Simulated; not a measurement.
**Worked example: self-consistent single point of Sc₃IrC₄ (Immm, 8 atoms in the cell) in the unnamed code**

Method of the run: PBEsol, PAW files made with PBE (plane waves; the unnamed code).

Input as run:

Unnamed-code input:
```yaml
# Sc3IrC4
crystal:
  lattice:
    - [-1.728520, 2.218940, 6.110045]
    - [1.728520, -2.218940, 6.110045]
    - [1.728520, 2.218940, -6.110045]
  atoms:
    - { symbol: Sc, position: [0.500000, 0.500000, 0.000000] }
    - { symbol: Sc, position: [0.809650, 0.309650, 0.500000] }
    - { symbol: Sc, position: [0.190350, 0.690350, 0.500000] }
    - { symbol: Ir, position: [0.000000, 0.000000, 0.000000] }
    - { symbol: C, position: [0.208710, 0.872100, 0.336610] }
    - { symbol: C, position: [0.791290, 0.127900, 0.663390] }
    - { symbol: C, position: [0.535490, 0.872100, 0.663390] }
    - { symbol: C, position: [0.464510, 0.127900, 0.336610] }
basis:
  ecutwfc: 30.9 Ry
kpoints:
  mp_grid:
    grid: [9, 9, 9]
hamiltonian:
  xc: pbesol
  pseudopotentials:
    paw: { folder: ./paw }
    kind: paw
scf:
  occupations:
    method: methfessel_paxton
    width: 0.0073 Ry
output:
  forces: true
  eigenvalues: true
  stress: true
```

Log, with long lists cut:

```
WARN dft: RAYON_NUM_THREADS=1 ignored (pool sized by the plan → 1); use --threads N
basis.fft_grid_basis auto: the FFT boxes are laid along the combinations [[1, 0, 1], [0, 1, 1], [0, 0, 1]] of the cell's own vectors, 4.438, 3.457 and 6.726 Å …
Pseudopotentials: kind: paw
Pseudopotential: Sc, paw, valence charge 11
Pseudopotential: Ir, paw, valence charge 17
Pseudopotential: C, paw, valence charge 4
Crystal: 8 atoms, lattice volume = 93.740 Å³
Basis set: ecut = 420.4159175005146 eV, 1827 PW (Γ), FFT grids on a1+a3, a2+a3, a3, exchange–correlation on 60×48×90 points (8 copies of the dense FFT grid, shifted against one another)
Bands: 41, of which v1, the nominal top of the filled ones, is band 33 counted from 1 (32 counted from 0)
Symmetry: 8 space group operations
Space group: Immm (ITA 71), of the structure as read, at distance tolerance 4.5e-5 Å
k-points: 125 of 729
PAW frozen core: Sc, regenerated for the run's functional, and the local potential with it
PAW frozen core: Ir, regenerated for the run's functional, and the local potential with it
PAW frozen core: C, regenerated for the run's functional, and the local potential with it
Initial density: superposition of atomic densities (chi_scale 0.1, normalization cell, long waves kept (reshape's long-wave potential 0.02 eV rms))
Initial wavefunctions: pseudopotential atomic-orbital guess
Eigensolver: davidson
Functional: x = pbesol(κ = 0.804, μ = 0.12345679012345678), c = pbesol(β = 0.046)
SCF iter   1: F=—  HF=-19129.742061 eV  |F-HF|=—  |Δ(HF+E_count)|=         —  Δρ=1.25e-1  dr2=3.50e1  ethr=3.10e-3  ⟨swp⟩=4.3  Hψ=17068  notcnv=0
all-band conjugate gradients solve this SCF's bands
preconditioner: auto → Kerker (q_TF=auto, 2.573 Å⁻¹)
SCF iter   2: F=—  HF=-19126.742886 eV  |F-HF|=—  |Δ(HF+E_count)|=    3.00e0  S|Δr|=    0.00e0  Δρ=5.63e-2  dr2=7.02e0  ethr=3.10e-3  ⟨swp⟩=3.0  Hψ=10277  notcnv=0  defer=288
SCF iter   3: F=—  HF=-19125.952938 eV  |F-HF|=—  |Δ(HF+E_count)|=   7.90e-1  S|Δr|=    0.00e0  Δρ=1.16e-2  dr2=2.88e-1  ethr=3.10e-3  ⟨swp⟩=2.8  Hψ=8022  notcnv=0  defer=290
SCF iter   4: F=—  HF=-19125.903937 eV  |F-HF|=—  |Δ(HF+E_count)|=   4.90e-2  S|Δr|=    0.00e0  Δρ=2.43e-3  dr2=8.34e-3  ethr=4.37e-4  ⟨swp⟩=2.2  Hψ=7597  notcnv=0  defer=291
SCF iter   5: F=—  HF=-19125.902931 eV  |F-HF|=—  |Δ(HF+E_count)|=   1.01e-3  S|Δr|=    0.00e0  Δρ=7.50e-4  dr2=1.10e-3  ethr=1.26e-5  ⟨swp⟩=2.1  Hψ=6250  notcnv=0  defer=291
SCF iter   6: F=—  HF=-19125.902810 eV  |F-HF|=—  |Δ(HF+E_count)|=   1.21e-4  S|Δr|=    0.00e0  Δρ=1.75e-4  dr2=3.55e-5  ethr=1.66e-6  ⟨swp⟩=2.3  Hψ=6522  notcnv=0  defer=291
SCF iter   7: F=—  HF=-19125.902809 eV  |F-HF|=—  |Δ(HF+E_count)|=   9.27e-7  S|Δr|=    0.00e0  Δρ=5.12e-5  dr2=3.80e-6  ethr=5.38e-8  ⟨swp⟩=2.0  Hψ=6739  notcnv=0  defer=291
SCF iter   8: F=—  HF=-19125.902809 eV  |F-HF|=—  |Δ(HF+E_count)|=   4.54e-7  S|Δr|=    0.00e0  Δρ=1.53e-5  dr2=5.00e-7  ethr=5.76e-9  ⟨swp⟩=2.0  Hψ=6743  notcnv=0  defer=291
SCF iter   9: F=-19125.902809 eV  HF=-19125.902809 eV  |F-HF|=2.37e-8  |Δ(HF+E_count)|=   7.32e-8  S|Δr|=    0.00e0  Δρ=3.87e-6  dr2=3.28e-8  ethr=1.52e-10  ⟨swp⟩=11.6  Hψ=22074  notcnv=0
SCF 1 converged in 9 iterations: F = -19125.902809 eV  dr2 = 3.28e-8
SCF converged after 9 iterations
Stability not checked (fill_not_monotonic)
Free energy (F): -19125.902809 eV
Harris-Foulkes:  -19125.902809 eV  (|F-HF|=2.37e-8)
Internal energy: -19125.902568 eV  (E = F + TS)
E sigma→0 (E₀):  -19125.902749 eV
Entropy (-TS):   -0.000240 eV (-0.030 meV/atom)
Fermi energy:    14.392191 eV
--- Per-component energies (eV) ---
  E_band       = -504.837739
  E_kinetic    = 1511.381897
  E_local      = -4152.545520  (includes V_loc(G=0)·N_el)
  E_nonlocal   = 711.847810
  E_hartree    = 1529.976257
  E_xc         = -675.563445
  E_vxc        = -808.841459  (∫ρ·V_xc dr)
  E_paw        = -12411.904316  (= ΣΔE_a)
  E_vpaw       = -826.630358  (= ΣTr[D̂ρ^β])
  E_aug_tail   = 0.000515  (compensation charges beyond the density's cutoff)
  E_ewald      = -5639.832593
  E_core_change = 0.736826  (= ΣΔE_core)
  E_smearing   = -0.000240  (= −TS)
  E_closure    = -0.000000  (closes the sum)
  Σ components = -19125.902809   (vs F -19125.902809, Δ=0.00e0)
--- Forces (eV/Å), atoms counted from 1 ---
  atom   1  Sc     0.00000000     0.00000000     0.00000000
  atom   2  Sc     0.00000000    -0.00000000    -0.00136754
  atom   3  Sc    -0.00000000     0.00000000     0.00136754
  atom   4  Ir    -0.00000000    -0.00000000     0.00000000
  atom   5  C      0.00000000    -0.04937800     0.17613221
  atom   6  C     -0.00000000     0.04937800    -0.17613221
  atom   7  C     -0.00000000     0.04937800     0.17613221
  atom   8  C      0.00000000    -0.04937800    -0.17613221
  max |Σ_I F_I| component: 2.78e-17 eV/Å
--- Stress (GPa, compression-positive) ---
       -5.172872       0.000000       0.000000
        0.000000      -5.599266       0.000000
        0.000000       0.000000      -5.928030
  P = ⅓ Tr σ = -5.5667 GPa (-55.667 kbar)
  The stress holds the Pulay correction. Without it, at fixed plane waves, as pw.x and ABINIT print it: P = -5.7021 GPa
--- Band table (eV; the first three rows and the last of 125) ---
  k-point 0: bands = ["-78.1663", "-35.1008", "-35.0827", "-34.7581", "-34.5140", "-34.3817", "-34.3126", "-13.4493", "-13.3234", "-13.2808", "-13.2143", "-13.1840", "-13.1551", "-13.0496", "-13.0440", "-12.9643", "-0.6748", "0.4936", "5.7179", [...]
  k-point 1: bands = ["-78.1662", "-35.1041", "-35.0816", "-34.7670", "-34.5025", "-34.3765", "-34.3159", "-13.4549", "-13.3504", "-13.2548", "-13.2454", "-13.1985", "-13.1324", "-13.0625", "-13.0447", "-12.9774", "-0.5339", "0.4782", "5.7624", [...]
  k-point 2: bands = ["-78.1661", "-35.1084", "-35.0787", "-34.7823", "-34.4861", "-34.3627", "-34.3242", "-13.4520", "-13.4143", "-13.2842", "-13.2638", "-13.1712", "-13.1595", "-13.0660", "-13.0374", "-13.0025", "-0.1837", "0.4162", "5.4997", [...]
  k-point 124: bands = ["-78.1662", "-35.1004", "-35.0823", "-34.7676", "-34.5048", "-34.3736", "-34.3191", "-13.4163", "-13.3557", "-13.3226", "-13.2047", "-13.1407", "-13.1255", "-13.0928", "-13.0545", "-13.0059", "-0.3105", "0.1957", "5.6353", [...]
```

The run converged in 9 iterations.

The starting cell comes from a database of computed structures (which also holds hypothetical and non-ambient phases and stackings), without a prior relaxation at this level. Spin-orbit coupling is off. Spin polarisation is off. With a pressure of about -6 GPa the cell is away from its equilibrium volume at this level. The unnamed code's pressure includes its estimate of the finite-basis (Pulay) stress.
